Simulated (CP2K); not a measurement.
**Several settings converged on TiAl (P4mm, 2 atoms in the cell)**

```yaml
crystal:
  lattice:
    - [2.84415, 0.00000, 0.00000]
    - [0.00000, 2.84415, 0.00000]
    - [0.00000, 0.00000, 4.09035]
  atoms:
    - { symbol: Ti, position: [0.00000, 0.00000, 0.01222] }
    - { symbol: Al, position: [0.50000, 0.50000, 0.50000] }
```

Base method: PBE, GPW, DZVP-MOLOPT-SR-GTH basis, GTH-PBE potentials (GTH_POTENTIALS) run with CP2K.

Base settings: CUTOFF = 600 Ry; REL_CUTOFF = 60 Ry; SMEAR/METHOD = GAUSSIAN; SIGMA = 0.1 eV; KPOINTS/SCHEME = MONKHORST-PACK 5 5 4; GAMMA_CENTERED = T; XC_FUNCTIONAL = PBE; Ti/BASIS_SET = DZVP-MOLOPT-SR-GTH; Ti/POTENTIAL = GTH-PBE-q12; Al/BASIS_SET = DZVP-MOLOPT-SR-GTH.

Core times come from one kind of shared machine, to one figure; runs under 30 s give none.

**The k-point mesh at a smearing width of 0.02 eV**

In this ladder: SIGMA = 0.02 eV. Moved along: GAMMA_CENTERED.

Only quantities that move along the ladder and can be compared are tabulated.

```csv
KPOINTS/SCHEME,free energy less the last step's (meV/atom),pressure (GPa),largest difference of a force vector from the last step's (eV/Å)
MONKHORST-PACK 4 4 3,38.65,-1.84,0.005
MONKHORST-PACK 5 5 4,33.94,-1.83,0.003
MONKHORST-PACK 6 6 4,-1.11,-1.88,0.010
MONKHORST-PACK 7 7 5,4.06,-1.96,0.038
MONKHORST-PACK 9 9 6,2.66,-1.92,0.011
MONKHORST-PACK 10 10 7,1.38,-1.87,0.002
MONKHORST-PACK 13 13 9,1.21,-1.93,0.008
MONKHORST-PACK 15 15 11,0.00,-1.96,0.000
```

Coarsest KPOINTS/SCHEME that holds the forces within 0.02 eV/Å of the last step, with all finer ones: MONKHORST-PACK 9 9 6; the step before is off by 0.038 eV/Å.

Coarsest KPOINTS/SCHEME that holds the pressure within 0.1 GPa of the last step, with all finer ones: MONKHORST-PACK 6 6 4; the step before is off by 0.12 GPa.

State of the free energy at the end of the ladder: still drifting one way, by 1.4 meV/atom over the last two steps, so the last step is no safe reference.

**The width of Fermi-Dirac smearing**

In this ladder: SMEAR/METHOD = FERMI_DIRAC; SIGMA = default; KPOINTS/SCHEME = MONKHORST-PACK 8 8 7.

Narrow widths need finer meshes than wide ones, so the last steps can hold mesh noise.

Only quantities that move along the ladder and can be compared are tabulated; pressure and forces are left out, as mesh noise rules them at narrow widths.

```tsv
ELECTRONIC_TEMPERATURE	free energy less the last step's (meV/atom)	energy extrapolated to zero width less the last step's (meV/atom)
11604.5 K	-1360.98	-86.43
5802.26 K	-351.22	-4.49
3481.36 K	-126.62	-4.79
2320.9 K	-56.22	-3.52
1160.45 K	-12.16	-0.87
580.23 K	0.00	0.00
```

Widest ELECTRONIC_TEMPERATURE that holds the free energy within 5 meV/atom: not settled: the last two steps still differ by 12 meV/atom, over half the tolerance, so the ladder does not show it.

Widest ELECTRONIC_TEMPERATURE that holds the energy extrapolated to zero width within 2 meV/atom of the last step, with all finer ones: 1160.45 K; the step before is off by 3.5 meV/atom.

The extrapolation to zero width removes most of the smearing's effect on the energy.

**The width of cold smearing**

In this ladder: SMEAR/METHOD = MARZARI_VANDERBILT; KPOINTS/SCHEME = MONKHORST-PACK 8 8 7.

Narrow widths need finer meshes than wide ones, so the last steps can hold mesh noise.

Only quantities that move along the ladder and can be compared are tabulated; pressure and forces are left out, as mesh noise rules them at narrow widths.

| SIGMA | free energy less the last step's (meV/atom) | core time / last (rough) |
|---|---|---|
| 1 eV | -9.00 | 0.7 |
| 0.5 eV | 2.02 | 0.8 |
| 0.3 eV | 1.32 | 0.6 |
| 0.2 eV | 0.23 | 0.9 |
| 0.1 eV | -0.28 | 0.5 |
| 0.05 eV | 0.00 | 1 |

Widest SIGMA that holds the free energy within 5 meV/atom of the last step, with all finer ones: 0.5 eV; the step before is off by 9.0 meV/atom.

On the base run: the starting cell has typed, rounded lattice constants, without a prior relaxation at this level. Its lattice was rescaled by up to half a per cent. One atom was moved a little off its site on purpose. Spin polarisation is off. Values carry the incompleteness of an atom-centred basis. Without a gap this mesh is coarse (it stands for a supercell whose shortest vector is 14 Å).

Left out of this page: 4 runs of the series outside the window shown, repeating another row's setting, or not comparable.
